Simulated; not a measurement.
Subject: the formation energy of 4 Co_Fe in Fe (bcc, Im-3m). Reaction: 12 Fe (bcc) + 4 Co (hcp) → cell A.

Cell A: a supercell of 16 sites of Fe (bcc, Im-3m) with two times Co on a Fe site (6 Fe at 2.45 Å and 2 Co at 2.45 Å); two times Co on a Fe site (2 Co at 2.45 Å and 6 Fe at 2.45 Å); the closest two of these centres are 2.5 Å apart, the farthest 4.9 Å; spin state with PBE: parallel moments, net moment 36.4 μB a cell, k-point mesh 8×8×8.
```yaml
crystal:
  lattice:
    - [5.66368, 0.00000, 0.00000]
    - [0.00000, 5.66368, 0.00000]
    - [0.00000, 0.00000, 5.66368]
  atoms:
    - { symbol: Co, position: [0.00000, 0.00000, 0.00000] }
    - { symbol: Fe, position: [0.25000, 0.25000, 0.25000] }
    - { symbol: Fe, position: [0.00000, 0.00000, 0.50000] }
    - { symbol: Co, position: [0.25000, 0.25000, 0.75000] }
    - { symbol: Fe, position: [0.00000, 0.50000, 0.00000] }
    - { symbol: Fe, position: [0.25000, 0.75000, 0.25000] }
    - { symbol: Fe, position: [0.00000, 0.50000, 0.50000] }
    - { symbol: Fe, position: [0.25000, 0.75000, 0.75000] }
    - { symbol: Fe, position: [0.50000, 0.00000, 0.00000] }
    - { symbol: Fe, position: [0.75000, 0.25000, 0.25000] }
    - { symbol: Fe, position: [0.50000, 0.00000, 0.50000] }
    - { symbol: Fe, position: [0.75000, 0.25000, 0.75000] }
    - { symbol: Fe, position: [0.50000, 0.50000, 0.00000] }
    - { symbol: Co, position: [0.75000, 0.75000, 0.25000] }
    - { symbol: Co, position: [0.50000, 0.50000, 0.50000] }
    - { symbol: Fe, position: [0.75000, 0.75000, 0.75000] }
```

Reference: Fe (bcc, Im-3m), 16 atoms in the cell, a perfect crystal on lattice vectors that match the other cells'; spin state with PBE: parallel moments, net moment 34.6 μB a cell, k-point mesh 8×8×8 on the run's own vectors.

Reference: Co (hcp, P6₃/mmc), 2 atoms in the cell; spin state with PBE: parallel moments, net moment 3.2 μB a cell, k-point mesh 30×30×16 on the run's own vectors. Conventional cell: a = 2.493 Å, b = 2.493 Å, c = 4.037 Å, α = 90.00°, β = 90.00°, γ = 120.00°.

Plane-wave PAW calculations with the program, its default PAW set, cutoff 420 eV. The structures are at rest with PBE, within the held lattices. Neutral cells; Fermi-Dirac smearing of at most 0.10 eV in the solids, energies taken to zero width. A dispersion term (D3(BJ), or D4 for r2SCAN) was computed beside these levels and is taken off wherever the name lacks it. No zero-point or thermal terms. The structures are the rest points that the relaxations reached, not proven lowest. Spin states are those reached from the starting moments, not proven ground states. Values are for these cell sizes. The cell is small for its defects, so this is an ordered compound on the host's lattice rather than an isolated defect. Cell A has symmetry R-3m and got no random move, so less symmetric positions, which may lie lower, weren't tried.

### Question
Predict the value from PBE.

### Answer
-0.42 eV, for 12 Fe (bcc) + 4 Co (hcp) → cell A.
